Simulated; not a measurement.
Consider the following.

Host crystal: monoclinic HfO2, with a band gap (PBE, scalar-relativistic without spin-orbit coupling).

End structure of Ag on the 1x1 (100) surface of monoclinic HfO2 (cut with top plane 2 O), one in a 1x1 cell, started at the site 'bridge O-O (span 5.2 Å)':

```yaml
crystal:
  lattice:
    - [5.21201, 0.00000, 0.00000]
    - [0.00000, 5.35246, 0.00000]
    - [0.00000, 0.00000, 28.50000]
  atoms:
    - { symbol: O, position: [0.18629, 0.86339, 0.33630] }
    - { symbol: O, position: [0.31371, 0.36339, 0.33630] }
    - { symbol: Hf, position: [0.07292, 0.16028, 0.37287] }
    - { symbol: Hf, position: [0.42708, 0.66028, 0.37287] }
    - { symbol: O, position: [0.73895, 0.90072, 0.39944] }
    - { symbol: O, position: [0.76105, 0.40072, 0.39944] }
    - { symbol: O, position: [0.24321, 0.43921, 0.42373] }
    - { symbol: O, position: [0.25679, 0.93921, 0.42373] }
    - { symbol: Hf, position: [0.55357, 0.17504, 0.45058] }
    - { symbol: Hf, position: [0.94643, 0.67504, 0.45058] }
    - { symbol: O, position: [0.66702, 0.50181, 0.48738] }
    - { symbol: O, position: [0.83298, 0.00181, 0.48738] }
    - { symbol: O, position: [0.16743, 0.67352, 0.51238] }
    - { symbol: O, position: [0.33443, 0.17368, 0.51261] }
    - { symbol: Hf, position: [0.05068, 0.00040, 0.54927] }
    - { symbol: Hf, position: [0.44802, 0.49993, 0.54950] }
    - { symbol: O, position: [0.74491, 0.74087, 0.57781] }
    - { symbol: O, position: [0.75857, 0.23981, 0.57808] }
    - { symbol: O, position: [0.24340, 0.26968, 0.60001] }
    - { symbol: O, position: [0.25471, 0.77293, 0.59958] }
    - { symbol: Hf, position: [0.56158, 0.00692, 0.62621] }
    - { symbol: Hf, position: [0.93147, 0.51034, 0.63098] }
    - { symbol: O, position: [0.69463, 0.28988, 0.66684] }
    - { symbol: O, position: [0.76713, 0.78824, 0.66747] }
    - { symbol: Ag, position: [0.36984, 0.53404, 0.70066] }
```

Set-up: 25 atoms, 9.3 Å thick at the start under the adsorbate (thin: gaps and levels are the slab's own); mesh 4x4x1; 0.01 eV smearing; dipole correction on; 12 atoms held, the rest relaxed; no symmetry held; spin-polarised, ending with about 0.9 μB a cell, a value that depends on the mesh; orders that need a larger cell were not tried, no spin-orbit, no U, no dispersion correction. The slab shows no gap over 0.04 eV on its mesh. At the end the atoms nearest to Ag are two O at 2.35 and 2.65 Å; the closest Hf is 3.03 Å away. In PBE it is, or lies within 0.03 eV of, the lowest of the starts that converged.

A negative adsorption energy means that the adsorbate is more stable on the surface than in its reference.

### Question
What is the computed adsorption energy against an atom of fcc Ag (PBE)?

### Answer
1.74 eV

### Question
What change of the step from the bottom to the top vacuum level, against the clean slab does PBE give?

### Answer
-0.72 eV
